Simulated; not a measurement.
S on the 1x1 (100) surface of fcc Cu, one in a 1x1 cell, energies for each (6.6 Å²). This is a full monolayer, with neighbouring S atoms only 2.6 Å apart, on a slab of four Cu layers. Energies are against ⅛ S8(g), without zero-point or thermal terms; symmetry held S over its starting site while heights relaxed, so a site needn't be a true minimum.

These are PBE (plane waves to 420 eV, PAW) values and carry that method's errors.

Task: Which site binds most weakly at this coverage?
A) hollow Cu-Cu-Cu-Cu over Cu at depth 1.8 Å
B) top Cu
C) bridge Cu-Cu (span 2.6 Å)

Result: A, hollow Cu-Cu-Cu-Cu over Cu at depth 1.8 Å. Adsorption energies: bridge Cu-Cu (span 2.6 Å) -0.19 eV; top Cu -0.16 eV; hollow Cu-Cu-Cu-Cu over Cu at depth 1.8 Å 0.03 eV. Bridge and top are too close to rank on so thin a slab. The order holds for the crowded layer only: at low coverage, S sits in the fourfold hollow.
